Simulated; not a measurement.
Consider HgSe in the zinc blende structure (space group F-43m, No. 216; a = 6.260 Å). Axes: x, y, z lie along the cube axes.

Calculations: Kohn–Sham DFT with the PBE functional, run with PAW and 420 eV plane waves, without spin-orbit coupling.

Strains are applied to the cell and any free atomic positions relax.

One change was made to it. Results:

```tsv
quantity	base	after
largest internal atomic displacement	–	0.012 Å
energy relative to the base (free energy F)	0 meV/atom	+0.6 meV/atom
```

Task: Which of these changes matches the shifts?
A. tensor shear ε_xy = +0.86 %
B. tensor shear ε_xy = +1.71 %
C. tensor shear ε_xy = +2.00 %

Result: A, tensor shear ε_xy = +0.86 %. For comparison, the energy relative to the base in the other runs: tensor shear ε_xy = +1.71 % gives +2.4 meV/atom; tensor shear ε_xy = +2.00 % gives +3.3 meV/atom.

No phonon test of stability was made. The final runs are not spin-polarised.
